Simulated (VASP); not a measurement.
## TiN: transverse stress against strain

TiN (rock salt, Fm-3m, 9.587 Å³/atom and stress up to 0.05 GPa in the relaxed cell, cube axes along x, y and z) under a strain ε along a cube axis (axis z), the other axes held. PBE in VASP (plane waves, PAW), 600 eV, 18×18×18 Γ-centred mesh, Methfessel-Paxton smearing 0.10 eV; ions are relaxed, or left where forces stay under 0.02 eV/Å, within the symmetry of each cell. Stress is positive for a compressed cell.

Here s stands for strain and y for stress xx.

```csv
strain (%),stress xx (GPa)
-1.50,1.83
-1.00,1.19
-0.50,0.56
0.00,-0.05
0.50,-0.66
1.00,-1.28
1.50,-1.89
3.00,?
```

The 7 complete rows are fitted with a straight line, y against s. Means: s 0, y -0.043. About the means, the sum of products is -8.6600 and the sum of squares of s is 7.0000; the slope is their ratio. Least squares gives y = -0.043 - 1.2371·s. Residuals (row less fit): 0.017, -0.004, -0.016, -0.007, 0.002, 0.000, 0.009; standard error 0.012 (degrees of freedom: 5). The slope gives the elastic constant C12 = about 120 GPa.

Predict the withheld y at s = 3.00 from the fit, and compare with the calculation.

y = -0.043 - 1.2371 × 3.0 = -3.754 GPa. The calculation gives -3.64 GPa, 0.114 GPa above the prediction (2.1 % of the range of y in the table). The row lies outside the fitted rows, so this is an extrapolation. From the scatter of the fitted rows alone, a prediction at this place has a standard error of 0.018 GPa, so the miss is 6.3 times that.

A polynomial of degree 2 through the 12 other runs of the series gives -3.64 there, so most of the miss is curvature that the fit leaves out. In a metal these values are sensitive to mesh and smearing; energies are taken to zero smearing, stresses follow the free energy. The runs aren't spin-polarised. For TiN: the electron count is odd and the run is not spin-polarised, which forces a metal. Rows are the converged runs of the series near zero and its far end, less any whose ions stayed unrelaxed beside relaxed ones; series whose fitted rows scatter by over a few per cent of the range, as at a crossing or softening among them, aren't shown in this form. Most that stay on the fit to the last digits aren't either.
